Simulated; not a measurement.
Data:

End structure of the (100) surface of silicon, p(2x2) alternately buckled dimers (bottom of the slab: monofluoride dimers):

```xyz
36
Lattice="7.7357 0.0000 0.0000 0.0000 7.7357 0.0000 0.0000 0.0000 27.5000" Properties=species:S:1:pos:R:3 pbc="T T T"
Si     2.6489     0.0000     9.8539
Si     5.1128     0.0000     9.8466
Si     2.6372     3.8679     9.8516
Si     5.1011     3.8679     9.8472
Si     1.9339     1.9339    11.0341
Si     5.8018     1.9339    11.0341
Si     1.9339     5.8018    11.0341
Si     5.8018     5.8018    11.0341
Si     0.0000     1.9339    12.4016
Si     3.8679     1.9339    12.4016
Si     0.0000     5.8018    12.4016
Si     3.8679     5.8018    12.4016
Si    -0.0694     0.0000    13.7653
Si     3.8824     0.0000    13.7762
Si    -0.0178     3.8679    13.7691
Si     3.9317     3.8679    13.7744
Si     1.9003     0.0000    15.0334
Si     5.7660     0.0000    15.2374
Si     1.9644     3.8679    15.0351
Si     5.8268     3.8679    15.2376
Si     1.9195     1.9334    16.3700
Si     5.8077     1.9332    16.6510
Si     1.9195     5.8024    16.3700
Si     5.8077     5.8025    16.6510
Si     0.1044     1.8171    17.9203
Si     3.7577     2.0483    17.8982
Si     0.1044     5.9187    17.9203
Si     3.7577     5.6874    17.8982
Si     0.6373     0.0000    19.3995
Si     2.8599     0.0000    18.6161
Si     1.0048     3.8679    18.6250
Si     3.2376     3.8679    19.3779
F      2.1354     0.0000     8.3177
F      5.6059     0.0000     8.3034
F      2.1173     3.8679     8.3180
F      5.5931     3.8679     8.3032
```

Set-up: 36 atoms, 11.3 Å thick at the start with caps and adatoms (thin: gaps and levels are the slab's own); mesh 4x4x1; 0.025 eV smearing; dipole correction on; 8 atoms held, the rest relaxed; symmetry of the start imposed; no spin, no spin-orbit, no U. In PBE it is, or lies within 0.01 eV a 1x1 cell of, the lowest of the 4 structures of its composition computed so far; subsurface sites and larger cells were not tried.

Task: Give the highest filled level below the top vacuum level at the level PBE.

Result: 5.17 eV

Task: What gap of the slab on its k-mesh does PBE give?

Result: 0.25 eV
